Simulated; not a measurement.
Starting structure for the (210) surface of germanium, H on 3 of 4 dangling bonds, none on a one-bond Ge at depth 0.6 Å (bottom of the slab: built like the top, H on every dangling bond, free).

```yaml
crystal:
  lattice:
    - [5.76000, 0.00000, 0.00000]
    - [-2.88000, 6.43988, 0.00000]
    - [0.00000, 0.00000, 29.50000]
  atoms:
    - { symbol: Ge, position: [0.00000, 0.00000, 0.32396] }
    - { symbol: Ge, position: [0.90000, 0.30000, 0.34579] }
    - { symbol: Ge, position: [0.30000, 0.60000, 0.36762] }
    - { symbol: Ge, position: [0.20000, 0.90000, 0.38945] }
    - { symbol: Ge, position: [0.60000, 0.20000, 0.41128] }
    - { symbol: Ge, position: [0.50000, 0.50000, 0.43311] }
    - { symbol: Ge, position: [0.90000, 0.80000, 0.45494] }
    - { symbol: Ge, position: [0.80000, 0.10000, 0.47677] }
    - { symbol: Ge, position: [0.20000, 0.40000, 0.49860] }
    - { symbol: Ge, position: [0.10000, 0.70000, 0.52043] }
    - { symbol: Ge, position: [0.50000, 0.00000, 0.54226] }
    - { symbol: Ge, position: [0.40000, 0.30000, 0.56410] }
    - { symbol: Ge, position: [0.80000, 0.60000, 0.58593] }
    - { symbol: Ge, position: [0.70000, 0.90000, 0.60775] }
    - { symbol: Ge, position: [0.10000, 0.20000, 0.62958] }
    - { symbol: Ge, position: [0.00000, 0.50000, 0.65141] }
    - { symbol: Ge, position: [0.40000, 0.80000, 0.67324] }
    - { symbol: H, position: [0.78023, 0.81101, 0.30165] }
    - { symbol: H, position: [0.14425, 0.03001, 0.27906] }
    - { symbol: H, position: [0.77874, 0.36010, 0.30302] }
    - { symbol: H, position: [0.49160, 0.65840, 0.32531] }
    - { symbol: H, position: [0.23182, 0.12807, 0.67024] }
    - { symbol: H, position: [0.35493, 0.97682, 0.69385] }
    - { symbol: H, position: [0.51430, 0.77782, 0.72094] }
```

Method: PBE (plane waves to 420 eV, PAW).

Set-up: 24 atoms, 13.0 Å thick at the start with caps and adatoms (thin: gaps and levels are the slab's own); mesh 6x5x1; 0.025 eV smearing; dipole correction on; 3 atoms held, the rest relaxed; no symmetry held; spin-polarised, no spin-orbit, no U. Held atoms (counted from 1): 8, 9, 10.

Question: Which atoms move most when this structure relaxes, how far, and what energy is gained?

Answer: the energy falls by 0.73 eV. The run ends with a moment of 1.0 μB a cell, a value that depends on the mesh. In PBE it is, or lies within 0.01 eV a 1x1 cell of, the lowest of the 2 structures of its composition computed so far; larger cells were not tried. Moves over a fifth of the largest (Å, atoms counted from 1):

```csv
atom,Δx,Δy,Δz
H24,0.49,-0.71,-0.47
H19,0.42,0.64,0.35
H23,0.31,-0.15,0.18
H18,0.19,0.23,-0.11
Ge17,0.16,-0.19,0.01
Ge1,0.15,0.17,-0.01
```

Path of the relaxation:

| step | E − E_final (eV) | largest force component (eV/Å) |
|---|---|---|
| 1 | 0.726 | 0.769 |
| 2 | 0.244 | 0.385 |
| 3 | 0.105 | 0.175 |
| 4 | 0.048 | 0.115 |
| 5 | 0.011 | 0.052 |
| 6 | 0.003 | 0.057 |
| 7 | 0.000 | 0.009 |
| 8 | 0.000 | 0.009 |
